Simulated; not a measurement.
Zinc-blende ZnO (metastable phase) was calculated with PBE (PAW).

Run with plane-wave cutoff 520 eV, 12×12×12 k mesh, Fermi–Dirac smearing 0.01 eV, scalar-relativistic PAW data made under PBE.

The direct gap at Γ against volume; x = 100 ln(V/12.308 Å³). One gap is withheld.

```tsv
V (Å³/atom)	x	gap (eV)
11.570	-6.18	?
11.816	-4.08	0.700
12.062	-2.02	0.672
12.308	0.00	0.644
12.554	1.98	0.616
12.800	3.92	0.589
13.046	5.82	0.561
```

**Question.** Fit a straight line to the rows shown, give the volume deformation potential and predict the withheld gap.

**Answer.** Means of the 6 rows: x̄ = 0.937, ȳ = 0.6303 eV. Σ(x − x̄)(y − ȳ) = -0.9623 and Σ(x − x̄)² = 68.622, so the slope is -0.0140 eV per unit of x, and dE_g/d ln V = -1.4 eV. At x = -6.18: 0.6303 + (-0.0140) × (-6.18 − (0.937)) = 0.730 eV. The run gives 0.728 eV, 0.002 eV below the line.

Measured, for comparison: band gap 3.27 eV (temperature not stated, not corrected to a static lattice, thin film (phase not grown in bulk); the source names no primary; as tabulated in Aras and Kılıç (2014), arXiv:1312.4272). Computed less measured: band gap -2.63 eV.
